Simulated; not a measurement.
Consider MgS in the rock salt structure (space group Fm-3m, No. 225; a = 5.1820 Å).

Modification: full substitution S → O; the structure is relaxed again.

Levels (PAW): PBEsol (420 eV, without spin-orbit coupling); HSE06+SOC (420 eV, with spin-orbit coupling).

The geometry is relaxed with PBEsol.

```
Item                                        Value
----------------------------  -------------------
PBEsol valence-band top at Γ  0.00, 0.00, 0.00 eV
PBEsol band gap                           4.62 eV
```

Problem. Predict the valence-band top at Γ and band gap from HSE06+SOC.

Solution. The valence-band top at Γ (three highest Kramers pairs, from the VBM) changes from 0.00, 0.00, 0.00 eV to 0.00, 0.00, -0.04 eV; the band gap rises by 1.83 eV to 6.45 eV. The threefold valence maximum splits by Δso ≈ 42 meV.

Single points use the geometry relaxed with PBEsol. The spin-orbit shifts are approximate. No phonon test of stability was made.
